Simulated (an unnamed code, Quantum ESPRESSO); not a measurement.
A Quantum ESPRESSO input for a self-consistent single point of ZrRh3 (P1, 4 atoms in the cell) (DFT, LDA (PZ), plane waves, GBRV 1.5 ultrasoft (LDA) pseudopotentials):

```fortran
&CONTROL
   calculation = 'scf',
   prefix = 'zrrh3',
   outdir = './tmp',
   pseudo_dir = './',
   tprnfor = .true.,
   tstress = .true.,
/
&SYSTEM
   ibrav = 0,
   nat = 4,
   ntyp = 2,
   ecutwfc = 40,
   ecutrho = 320,
   occupations = 'smearing',
   smearing = 'fd',
   degauss = 0.0036749,
/
&ELECTRONS
   conv_thr = 1.0d-10,
/
ATOMIC_SPECIES
Zr    91.2240  zr_lda_v1.uspp.F.UPF
Rh   102.9055  rh_lda_v1.4.uspp.F.UPF
CELL_PARAMETERS {bohr}
   7.4343904441     0.0000000000     0.0000000000
   0.0000000000     7.4343904441     0.0000000000
   0.0000000000     0.0000000000     7.4343904441
ATOMIC_POSITIONS {bohr}
Zr   -0.0012787152    0.0518325702    0.0707828314
Rh    3.7599727047    3.6297147497   -0.0023195298
Rh    0.0205337864    3.7902901489    3.7514082869
Rh    3.6551552338   -0.0374470247    3.6145114213
K_POINTS {automatic}
6 6 6  0 0 0
```

Task: Translate this input to the unnamed code.

Result: This is the input that was run; spellings and numerical settings could be chosen otherwise.

Unnamed-code input:
```yaml
crystal:
  lattice:
    - [3.93411000, 0.00000000, 0.00000000]
    - [0.00000000, 3.93411000, 0.00000000]
    - [0.00000000, 0.00000000, 3.93411000]
  atoms:
    - { symbol: Zr, position: [-0.00017200, 0.00697200, 0.00952100] }
    - { symbol: Rh, position: [0.50575400, 0.48823300, -0.00031200] }
    - { symbol: Rh, position: [0.00276200, 0.50983200, 0.50460200] }
    - { symbol: Rh, position: [0.49165500, -0.00503700, 0.48618800] }
kpoints:
  mp_grid:
    grid: [6, 6, 6]
hamiltonian:
  xc: lda
  pseudopotentials:
    paw: { folder: ./paw }
    kind: paw
scf:
  occupations:
    method: fermi_dirac
    width: 0.05 eV
output:
  forces: true
  eigenvalues: true
  stress: true
```

Basis settings and potentials, where a program has them, do not carry over. This input uses DFT, LDA (PW92), plane waves, PAW files made with PBE. LDA parametrisations can differ slightly between programs.

The starting cell comes from a database of computed structures (which also holds hypothetical and non-ambient phases and stackings), without a prior relaxation at this level. For this run, on top of that: atoms moved at random.
